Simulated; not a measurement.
A structure of (Si)4/(Ge)2 zinc blende (110) superlattice on Si off equilibrium:

```
CELL_PARAMETERS angstrom
      3.86904     0.00000     0.00000
      0.00000     5.46735     0.00000
      0.00000     0.00000    11.95584
ATOMIC_POSITIONS crystal
  Si 0.00000 0.00000 0.00000
  Si 0.50000 0.25000 0.00000
  Si 0.50000 0.50000 0.16181
  Si 0.00000 0.75000 0.16181
  Si 0.00000 0.00000 0.32361
  Si 0.50000 0.25000 0.32361
  Si 0.50000 0.50000 0.48542
  Si 0.00000 0.75000 0.48542
  Ge 0.00000 0.00000 0.65451
  Ge 0.50000 0.25000 0.65451
  Ge 0.50000 0.50000 0.83090
  Ge 0.00000 0.75000 0.83090
```

All values below come from PBE (plane waves to 420 eV, PAW). Scalar-relativistic, without spin–orbit coupling. Its k-point mesh 8×6×3, Fermi–Dirac width 0.01 eV.

**Question.** What forces act on the atoms (eV/Å, in the order given), and what is the pressure?

**Answer.** 
| atom | Fx | Fy | Fz |
|---|---|---|---|
| Si1 | 0.000 | 0.099 | -0.099 |
| Si2 | 0.000 | -0.099 | -0.099 |
| Si3 | 0.000 | 0.064 | -0.026 |
| Si4 | 0.000 | -0.064 | -0.026 |
| Si5 | 0.000 | 0.064 | 0.026 |
| Si6 | 0.000 | -0.064 | 0.026 |
| Si7 | 0.000 | 0.099 | 0.099 |
| Si8 | 0.000 | -0.099 | 0.099 |
| Ge9 | 0.000 | -1.013 | 0.061 |
| Ge10 | 0.000 | 1.013 | 0.061 |
| Ge11 | 0.000 | -1.013 | -0.061 |
| Ge12 | 0.000 | 1.013 | -0.061 |

Pressure: 1.73 GPa.
